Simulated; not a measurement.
Structures of equal composition on the (111) surface of fcc Au: a pseudomorphic layer of Pt in the host's stacking; a pseudomorphic layer of Pt in the other hollow. The slabs share one bottom face, and each structure is named by its start. These are constructed structures in small cells; real faces may alloy, dewet or reconstruct in larger ones, and not all known structures of the face are among them. Slabs of six Au planes (about 12 Å) under the Pt layer, Fermi-Dirac smearing of 0.1 eV. Bottom of the slabs: a bare face, its two planes held. Relaxed from the named starts with such symmetry as they have, on meshes of like density; energies extrapolated to zero smearing; no spin-orbit coupling, no U. Spin-polarised runs, if any, are marked in brackets, and their order is one that fits the cell; the others ran without spin.

Level of theory: PBE (plane waves to 420 eV, PAW).

Q: Rank these by energy per 1x1 cell (lowest first), as PBE gives it.

A: a pseudomorphic layer of Pt in the host's stacking (0.000 eV), a pseudomorphic layer of Pt in the other hollow (0.025 eV)
